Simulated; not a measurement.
```yaml
crystal:
  lattice:
    - [4.24918, 0.00000, 0.00000]
    - [-2.12459, 3.67990, 0.00000]
    - [0.00000, 0.00000, 24.11644]
  atoms:
    - { symbol: Mg, position: [0.00000, 0.00000, 0.99964] }
    - { symbol: Se, position: [0.00000, 0.00000, 0.10730] }
    - { symbol: Mg, position: [0.66667, 0.33333, 0.14216] }
    - { symbol: Se, position: [0.66667, 0.33333, 0.25004] }
    - { symbol: Mg, position: [0.33333, 0.66667, 0.28539] }
    - { symbol: Se, position: [0.33333, 0.66667, 0.39323] }
    - { symbol: Mg, position: [0.00000, 0.00000, 0.42866] }
    - { symbol: Se, position: [0.00000, 0.00000, 0.53629] }
    - { symbol: Mg, position: [0.33333, 0.66667, 0.57125] }
    - { symbol: Se, position: [0.33333, 0.66667, 0.67891] }
    - { symbol: Mg, position: [0.00000, 0.00000, 0.71376] }
    - { symbol: Se, position: [0.00000, 0.00000, 0.82163] }
    - { symbol: Mg, position: [0.66667, 0.33333, 0.85706] }
    - { symbol: Se, position: [0.66667, 0.33333, 0.96469] }
```

These are PBE (plane waves to 420 eV, PAW) values and carry that method's errors. Spin–orbit coupling is left out; PBE gaps are too small against experiment. Its k-point mesh 9×9×2, Fermi–Dirac width 0.01 eV.

Question: Which polytype is this, and how does it compare with the cubic zinc-blende form?

Answer: MgSe 7H (hcchhch), stacking ACBABAC, hexagonality 57 %, space group P3m1 (a stacking that need not occur in nature); -2.9 meV/atom against 3C (zinc blende; MgSe's usual bulk form, rock salt, is not compared here), layer spacing over a = 0.8108 (ideal 0.8165).
